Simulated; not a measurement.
**Response to strain in Ag**

Consider Ag in the fcc (Cu type) structure (space group Fm-3m, No. 225; a = 4.148 Å; relaxed with 0.1 eV smearing). Axes: x, y, z lie along the cube axes.

Strains are applied to the cell and any free atomic positions relax; under biaxial strain the out-of-plane vector relaxes too; under stress the whole cell relaxes.

All numbers come from PBE (PAW; 420 eV plane waves; scalar-relativistic without spin-orbit coupling).

Notes on the quantities. energy relative to the base: free energy F; pressure: mean of the normal stresses, compression positive.

| case | energy relative to the base | volume per atom | pressure |
|---|---|---|---|
| base | 0 meV/atom | 17.85 Å³ | 0.0 GPa |
| biaxial strain −1.12 %, plane normal [001], relaxed out of plane | +1.1 meV/atom | 17.74 Å³ | 0.6 GPa |
| biaxial strain +1.43 %, plane normal [001], relaxed out of plane | +1.4 meV/atom | ___ | ___ |
| biaxial strain +4.88 %, plane normal [001], relaxed out of plane | +13 meV/atom | 18.15 Å³ | -1.2 GPa |
| uniaxial strain ε_xx = −1.43 % | ___ | 17.59 Å³ | 1.4 GPa |
| uniaxial strain ε_xx = +3.05 % | +5.3 meV/atom | 18.39 Å³ | -2.5 GPa |
| uniaxial strain ε_yy = −0.41 % | +0.1 meV/atom | 17.77 Å³ | 0.4 GPa |
| uniaxial strain ε_zz = −1.55 % | +1.5 meV/atom | 17.57 Å³ | 1.5 GPa |
| uniaxial stress, 2 GPa tension along x | +4.4 meV/atom | 18.00 Å³ | – |
| uniaxial stress, 3 GPa tension along x | +9.2 meV/atom | 18.10 Å³ | – |

Q: Complete the table.

A: 
- biaxial strain +1.43 %, plane normal [001], relaxed out of plane, volume per atom: 17.97 Å³
- biaxial strain +1.43 %, plane normal [001], relaxed out of plane, pressure: -0.6 GPa
- uniaxial strain ε_xx = −1.43 %, energy relative to the base: +1.3 meV/atom

Stability under load was not tested beyond the relaxation.
